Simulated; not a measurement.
Starting structure for F on the 1x1 (111) surface of fcc Ag, one in a 2x2 cell, started at the site 'bridge Ag-Ag (span 2.9 Å)'.

```yaml
crystal:
  lattice:
    - [5.86677, 0.00000, 0.00000]
    - [-2.93338, 5.08077, 0.00000]
    - [0.00000, 0.00000, 26.50000]
  atoms:
    - { symbol: Ag, position: [0.16667, 0.33333, 0.36572] }
    - { symbol: Ag, position: [0.16667, 0.83333, 0.36572] }
    - { symbol: Ag, position: [0.66667, 0.33333, 0.36572] }
    - { symbol: Ag, position: [0.66667, 0.83333, 0.36572] }
    - { symbol: Ag, position: [0.33333, 0.16667, 0.45551] }
    - { symbol: Ag, position: [0.33333, 0.66667, 0.45551] }
    - { symbol: Ag, position: [0.83333, 0.16667, 0.45551] }
    - { symbol: Ag, position: [0.83333, 0.66667, 0.45551] }
    - { symbol: Ag, position: [0.00000, 0.00000, 0.54449] }
    - { symbol: Ag, position: [0.00000, 0.50000, 0.54449] }
    - { symbol: Ag, position: [0.50000, 0.00000, 0.54449] }
    - { symbol: Ag, position: [0.50000, 0.50000, 0.54449] }
    - { symbol: Ag, position: [0.16667, 0.33333, 0.63428] }
    - { symbol: Ag, position: [0.16667, 0.83333, 0.63428] }
    - { symbol: Ag, position: [0.66667, 0.33333, 0.63428] }
    - { symbol: Ag, position: [0.66667, 0.83333, 0.63428] }
    - { symbol: F, position: [0.16667, 0.08333, 0.68937] }
```

All values below come from PBE (plane waves to 420 eV, PAW).

Slab: 17 atoms, 7.1 Å thick at the start under the adsorbate (thin: gaps and levels are the slab's own); k 6x6x1, smearing 0.1 eV, dipole-corrected; 8 atoms held, the rest relaxed; held to the start's symmetry, so lower structures may exist; no spin, no spin-orbit, no U, no dispersion correction. Held atoms (counted from 1): 1, 2, 3, 4, 5, 6, 7, 8.

Which atoms move most when this structure relaxes, how far, and what energy is gained?

the energy falls by 0.38 eV. At the end it is bonded to 3 Ag. In PBE it is, or lies within 0.03 eV of, the lowest of the starts that converged. Moves over a fifth of the largest (Å, atoms counted from 1):

| atom | Δx | Δy | Δz |
|---|---|---|---|
| F17 | 0.74 | 0.42 | 0.10 |

Path of the relaxation:

```json
[
 {"step": "1", "E − E_final (eV)": "0.380", "largest force component (eV/Å)": "2.249"},
 {"step": "2", "E − E_final (eV)": "0.156", "largest force component (eV/Å)": "0.600"},
 {"step": "3", "E − E_final (eV)": "0.115", "largest force component (eV/Å)": "0.186"},
 {"step": "4", "E − E_final (eV)": "0.095", "largest force component (eV/Å)": "0.141"},
 {"step": "6", "E − E_final (eV)": "0.021", "largest force component (eV/Å)": "0.101"},
 {"step": "7", "E − E_final (eV)": "0.002", "largest force component (eV/Å)": "0.045"},
 {"step": "8", "E − E_final (eV)": "0.000", "largest force component (eV/Å)": "0.006"},
 {"step": "9", "E − E_final (eV)": "0.000", "largest force component (eV/Å)": "0.008"}
]
```
